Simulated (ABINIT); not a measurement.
Checking a run of ABINIT on CsRb2AlF6 (Fm-3m, 10 atoms in the cell). The aim is a self-consistent single point with DFT, PBEsol, plane waves, norm-conserving pseudopotentials (PseudoDojo nc-sr-04 PBEsol standard).

Cell that was meant: a = 6.5704 Å, b = 6.5704 Å, c = 6.5704 Å, α = 60.00°, β = 60.00°, γ = 60.00°.

Part of the input:

```
         4.6459650000    4.6459650000    1.8411030102
         4.6459650000    4.6459650000    7.4508269898
      Angstrom
ecut 10 Ha
occopt 1
nband 38
kptopt 1
```

Log, with long lists cut:

```
 Symmetries : space group Fm -3 m (#225); Bravais cF (face-center cubic)

 -outvars: echo values of preprocessed input variables --------
   [... lines left out ...]
     nproj     2     2     2     2

12 -116133 2 -1 2280                          pspcod,pspxc,lmax,lloc,mmax
     nproj     2     2     2     0

12 -116133 2 -1 1876                          pspcod,pspxc,lmax,lloc,mmax
     nproj     2     2     2     0

12 -116133 2 -1 832                           pspcod,pspxc,lmax,lloc,mmax
     nproj     2     2     1     0

   8.72403907E+03                                ecore*ucvol(ha*bohr**3)

_setup2: Arith. and geom. avg. npw (full set) are    2049.815    2049.755
--- !BeginCycle
solver: {iscf: 7, nstep: 50, nline: 4, wfoptalg: 0, }
tolerances: {tolvrs: 1.00E-12, }
...

     iter   Etot(hartree)      deltaE(h)  residm     vres2
 ETOT  1  -217.03915411973    -2.170E+02 6.620E-02 1.348E+03
 ETOT  2  -218.42920154985    -1.390E+00 9.501E-03 9.138E+02
 ETOT  3  -219.31615255226    -8.870E-01 9.316E-03 7.837E+01
 ETOT  4  -219.34165376274    -2.550E-02 7.453E-04 4.746E+00
 ETOT  5  -219.34297305529    -1.319E-03 2.201E-04 2.473E-01
   [... 6 lines left out ...]
 ETOT 12  -219.34304489559     5.457E-09 5.461E-05 2.609E-09
 ETOT 13  -219.34304489130     4.288E-09 3.488E-05 4.395E-10
 ETOT 14  -219.34304488893     2.366E-09 2.495E-05 2.238E-11
 ETOT 15  -219.34304488847     4.628E-10 2.615E-05 6.760E-13
 At SCF step   15       vres2   =  6.76E-13 < tolvrs=  1.00E-12 =>converged.

 Cartesian components of stress tensor (hartree/bohr^3)
  sigma(1 1)=  7.28386450E-03  sigma(3 2)=  0.00000000E+00
  sigma(2 2)=  7.28386450E-03  sigma(3 1)=  0.00000000E+00
  sigma(3 3)=  7.28386450E-03  sigma(2 1)=  0.00000000E+00

 ----iterations are completed or convergence reached----

 reduced coordinates (array xred) for   10 atoms
       0.499999999991      0.499999999991      0.499999999991
       0.749999999991      0.749999999991      0.749999999991
       0.249999999991      0.249999999991      0.249999999991
      -0.000000000009     -0.000000000009     -0.000000000009
       0.801859999986      0.198139999997      0.198139999997
   [... lines left out ...]
 Fermi (or HOMO) energy (hartree) =  -0.00607   Average Vxc (hartree)=  -0.32530
total_energy        : -2.19343044888472E+02
   [... lines left out ...]
total_energy_eV     : -5.96862779148143E+03
band_energy         : -2.45824979353199E+01
...

-Cartesian components of stress tensor (GPa)         [Pressure= -2.1430E+02 GPa]
- sigma(1 1)=  2.14298656E+02  sigma(3 2)=  0.00000000E+00
- sigma(2 2)=  2.14298656E+02  sigma(3 1)=  0.00000000E+00
- sigma(3 3)=  2.14298656E+02  sigma(2 1)=  0.00000000E+00

 Calculation completed.
```

### Question
Can these results be used? Check the input.

### Answer
The run is not sound. The fault is a basis or grid far too coarse for these potentials. Far below the cutoff that the potentials were made for, the basis cannot represent the orbitals near the nuclei, and energies, forces and above all the stress go wrong. To fix it, restore the cutoff that the potentials need and check convergence. The run converged in 15 iterations without an error; against the sound input the free energy rises by 22.9 eV/atom, the pressure goes from -2.20 to -214.3 GPa, the largest force goes from 0.160 to 1.279 eV/Å and the gap on the mesh goes from 5.727 to 4.486 eV.

The sound input it was made from differs as follows (other fixes are possible):
```diff
-ecut 10 Ha
+ecut 42 Ha
```

With that input, the run converged in 18 iterations: free energy E − TS -6197.74 eV; top of the valence band (on the code's own zero) -0.96 eV; gap on the k-point mesh 5.73 eV; pressure -2.20 GPa; largest force (vector length) 0.160 eV/Å (DFT, PBEsol, plane waves, norm-conserving pseudopotentials (PseudoDojo nc-sr-04 PBEsol standard)).

On the sound input: the starting cell comes from a database of computed structures (which also holds hypothetical and non-ambient phases and stackings), without a prior relaxation at this level.
